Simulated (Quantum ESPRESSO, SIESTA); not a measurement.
A SIESTA input for a self-consistent single point of HfSi2 (Cmcm, 6 atoms in the cell) (DFT, GGA PBE, numerical atomic orbitals DZP, PseudoDojo PBE standard norm-conserving potentials (rewritten from UPF to PSML)):

```
# files in the folder: Hf.psml Si.psml (PseudoDojo PBE standard)
SystemName  HfSi2
SystemLabel hfsi2

NumberOfAtoms                6
NumberOfSpecies              2
%block ChemicalSpeciesLabel
  1 72 Hf
  2 14 Si
%endblock ChemicalSpeciesLabel
LatticeConstant              1.0 Ang
%block LatticeVectors
     1.807293000   -7.231537000    0.000000000
     1.807293000    7.231537000    0.000000000
     0.000000000    0.000000000    3.616400000
%endblock LatticeVectors
AtomicCoordinatesFormat      ScaledCartesian
%block AtomicCoordinatesAndAtomicSpecies
     1.807293000   -5.702211555    0.904100000  1
     1.807293000    5.702211555    2.712300000  1
     1.807293000    3.612731254    0.904100000  2
     1.807293000   -3.612731254    2.712300000  2
     1.807293000    0.764084199    2.712300000  2
     1.807293000   -0.764084199    0.904100000  2
%endblock AtomicCoordinatesAndAtomicSpecies

XC.functional                GGA
XC.authors                   PBE
PAO.BasisSize                DZP
PAO.EnergyShift              0.01 Ry
MeshCutoff                   400 Ry
%block kgrid.MonkhorstPack
    7   0   0  0.0
    0   7   0  0.0
    0   0   7  0.0
%endblock kgrid.MonkhorstPack
OccupationFunction           MP
OccupationMPOrder            0
ElectronicTemperature        1578.21 K

MaxSCFIterations             150
SCF.Mixer.Method             Pulay
SCF.Mixer.Weight             0.2
SCF.Mixer.History            6
SCF.DM.Tolerance             1.0E-04
Diag.ParallelOverK           true
WriteForces                  true
Charge.Mulliken              end
```

Translate this input to Quantum ESPRESSO.

One input that does it (others would too):

```fortran
&control
    calculation = 'scf'
    prefix = 'pwscf'
    outdir = './tmp/'
    pseudo_dir = './'
    tprnfor = .true.
    tstress = .true.
/
&system
    ibrav = 0
    nat = 6
    ntyp = 2
    ecutwfc = 60
    occupations = 'smearing'
    smearing = 'gauss'
    degauss = 0.0099958
/
&electrons
    conv_thr = 1.0e-11
    mixing_beta = 0.3
/
ATOMIC_SPECIES
Hf   178.4900  Hf.upf
Si    28.0850  Si.upf
CELL_PARAMETERS bohr
   3.4152887970   -13.6656243901     0.0000000000
   3.4152887970    13.6656243901     0.0000000000
   0.0000000000     0.0000000000     6.8340055571
ATOMIC_POSITIONS crystal
Hf    0.8942600000    0.1057400000    0.2500000000
Hf    0.1057400000    0.8942600000    0.7500000000
Si    0.2502100000    0.7497900000    0.2500000000
Si    0.7497900000    0.2502100000    0.7500000000
Si    0.4471700000    0.5528300000    0.7500000000
Si    0.5528300000    0.4471700000    0.2500000000
K_POINTS automatic
7 7 7  0 0 0
```

Basis, cutoffs, solver keys and any potentials are the target program's own. This input uses DFT, PBE, plane waves, PseudoDojo standard norm-conserving (PBE) pseudopotentials.

The starting cell comes from a database of computed structures (which also holds hypothetical and non-ambient phases and stackings), without a prior relaxation at this level. Its lattice was rescaled by a random factor within 2.5 % of one. For this run, on top of that: lattice scaled by 0.98.
